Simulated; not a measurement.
Worked example: relaxation of the atoms of CrNi3 (Pm-3m, lowered to P4mm by moving one atom; 4 atoms in the cell).

Method of the run: LDA (PW92), default PAW files made with PBE (plane waves).

The change in words: one atom moved by 0.15 angstrom; relax: default → atoms; relax.f_tol: default → 0.002 eV/Å. Reference geometry:
```yaml
crystal:
  lattice:
    - [3.55519, 0.00000, 0.00000]
    - [0.00000, 3.55519, 0.00000]
    - [0.00000, 0.00000, 3.55519]
  atoms:
    - { symbol: Cr, position: [0.00000, 0.00000, 0.00000], spin: 3.0 }
    - { symbol: Ni, position: [0.00000, 0.50000, 0.50000] }
    - { symbol: Ni, position: [0.50000, 0.00000, 0.50000] }
    - { symbol: Ni, position: [0.50000, 0.50000, 0.00000] }
```
(The spins are starting values, not results.)

Reference input (self-consistent single point, DFT, LDA (PW92), plane waves, default PAW files made with PBE): basis.ecutwfc = 30.9 Ry; kpoints.mp_grid.grid = 9 9 9; hamiltonian.xc = lda; hamiltonian.pseudopotentials = {kind: paw} (the program's default PAW files); magnetization.spin_polarized = true; scf.occupations.method = gaussian; scf.occupations.width = 0.0073 Ry. This run's input differs from it in these lines:

```diff
@@ -7,3 +7,3 @@
   atoms:
-    - { symbol: Cr, position: [0.000000, 0.000000, 0.000000], spin: 3.0 }
+    - { symbol: Cr, position: [0.000000, 0.000000, 0.042192], spin: 3.0 }
     - { symbol: Ni, position: [0.000000, 0.500000, 0.500000] }
@@ -22,2 +22,4 @@
   occupations: { method: gaussian, width: 0.0073 Ry }
+relax:
+  f_tol: 0.002
 output:
```

Log, with long lists cut:

```
   [... SCF lines of the steps left out ...]
relax step   1: F+E_penalty+E_count = -20642.88654435 eV  Δ(F+E_penalty+E_count) = +0.000e0 eV  max|allowed force component| = 8.599e-1 eV/Å  Δτ_max = 0.0000 Å  (15 SCF iters, dr2 threshold 1.00e-7 eV, accepted)
relax step   2: F+E_penalty+E_count = -20642.91053298 eV  Δ(F+E_penalty+E_count) = -2.399e-2 eV  max|allowed force component| = 6.753e-1 eV/Å  Δτ_max = 0.0238 Å  (8 SCF iters, dr2 threshold 4.62e-5 eV, accepted)
relax step   3: F+E_penalty+E_count = -20642.95045599 eV  Δ(F+E_penalty+E_count) = -3.992e-2 eV  max|allowed force component| = 6.210e-3 eV/Å  Δτ_max = 0.0879 Å  (8 SCF iters, dr2 threshold 2.85e-5 eV, accepted)
relax step   4: F+E_penalty+E_count = -20642.95046074 eV  Δ(F+E_penalty+E_count) = -4.749e-6 eV  max|allowed force component| = 6.131e-3 eV/Å  Δτ_max = 0.0000 Å  (10 SCF iters, accepted)
relax step   5: F+E_penalty+E_count = -20642.95046710 eV  Δ(F+E_penalty+E_count) = -6.354e-6 eV  max|allowed force component| = 1.201e-4 eV/Å  Δτ_max = 0.0007 Å  (10 SCF iters, accepted)
the relaxation is at rest under the 8 symmetry operations that the run kept from its start: a minimum is not shown …
the relaxation's final electronic state is not compared with the one that a single-point calculation of its input finds at the relaxed geometry …
Magnetization: 2.1422 μB (35.0711 up, 32.9289 down)
Absolute magnetization: 2.4820 μB (∫|ρ↑−ρ↓|, with the PAW one-centre terms)
Spin contamination: 0.1571 ħ² per cell (⟨S²⟩ above its minimum at these occupations)
   [... lines left out ...]
Free energy (F): -20642.950467 eV
Fermi energy:    17.786542 eV
   [... lines left out ...]
  F+E_penalty+E_count = -20642.95046710 eV   max|allowed force component| = 1.201e-4 eV/Å
  atoms:
    - { symbol: Cr, position: [3.59737852194465e-36, 0.0, 0.010550222899784197] }
    - { symbol: Ni, position: [1.3754682583906015e-35, 0.5, 0.510548587810619] }
    - { symbol: Ni, position: [0.5, 0.0, 0.510548587810619] }
    - { symbol: Ni, position: [0.5, 0.5, 0.010544601478977917] }
```

The run converged. 

Summary of the result:
```
Property                                                  Value
-----------------------------------------------  --------------
Free energy E − TS (on the zero of these files)  -20642.9505 eV
Fermi level (on the code's own zero)                   17.79 eV
Pressure                                             -17.73 GPa
Size of the cell's spin moment                          2.14 μB
Relaxation steps                                              5
```

The starting cell comes from a database of computed structures (which also holds hypothetical and non-ambient phases and stackings), without a prior relaxation at this level. Its lattice was rescaled by up to half a per cent. For this run, on top of that: one atom moved by 0.15 angstrom. Only a start with its moment on Cr was run: moments on Ni, parallel or antiparallel to Cr, were not tried as starts, and an antiparallel order among the Cr atoms would need a larger cell. The relaxation keeps the symmetry of its start, so its end need not be a minimum. The program's pressure includes its estimate of the finite-basis (Pulay) stress.

Cost on one core of a shared machine: roughly 4 min.

Keys are those of the program.
